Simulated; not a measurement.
Start of a relaxation of In2O3-ML on In2O3-ML (In2O3-ML a predicted or substrate-bound sheet, here free):

```yaml
crystal:
  lattice:
    - [3.40482, 0.00000, 0.00000]
    - [-1.70241, 2.94866, 0.00000]
    - [0.00000, 0.00000, 31.64800]
  atoms:
    - { symbol: O, position: [0.33333, 0.66667, 0.28438] }
    - { symbol: In, position: [0.66667, 0.33333, 0.31176] }
    - { symbol: O, position: [0.66667, 0.33333, 0.37551] }
    - { symbol: In, position: [0.00000, 0.00000, 0.41834] }
    - { symbol: O, position: [0.33333, 0.66667, 0.45102] }
    - { symbol: O, position: [0.33333, 0.66667, 0.71562] }
    - { symbol: In, position: [0.66667, 0.33333, 0.68824] }
    - { symbol: O, position: [0.66667, 0.33333, 0.62449] }
    - { symbol: In, position: [0.00000, 0.00000, 0.58166] }
    - { symbol: O, position: [0.33333, 0.66667, 0.54898] }
```

Level of theory: PBE+D3(BJ) (plane waves to 420 eV, PAW). Scalar-relativistic, without spin–orbit coupling. Its k-point mesh 9×9×1, Fermi–Dirac width 0.01 eV. A dipole correction is on.

Held fixed: the whole cell; free forces relaxed under 0.012 eV/Å.

### Question
What does it relax into, and how much energy is released?

### Answer
The energy falls by 0.648 eV, and the end has space group P-6m2, which the start had and the run cannot lower; the largest move of an atom within the cell is 0.334 Å (O1).

```yaml
crystal:
  lattice:
    - [3.40482, 0.00000, 0.00000]
    - [-1.70241, 2.94866, 0.00000]
    - [0.00000, 0.00000, 31.64800]
  atoms:
    - { symbol: O, position: [0.33333, 0.66667, 0.29492] }
    - { symbol: In, position: [0.66667, 0.33333, 0.31870] }
    - { symbol: O, position: [0.66667, 0.33333, 0.38238] }
    - { symbol: In, position: [0.00000, 0.00000, 0.42458] }
    - { symbol: O, position: [0.33333, 0.66667, 0.44922] }
    - { symbol: O, position: [0.33333, 0.66667, 0.70508] }
    - { symbol: In, position: [0.66667, 0.33333, 0.68130] }
    - { symbol: O, position: [0.66667, 0.33333, 0.61762] }
    - { symbol: In, position: [0.00000, 0.00000, 0.57542] }
    - { symbol: O, position: [0.33333, 0.66667, 0.55078] }
```
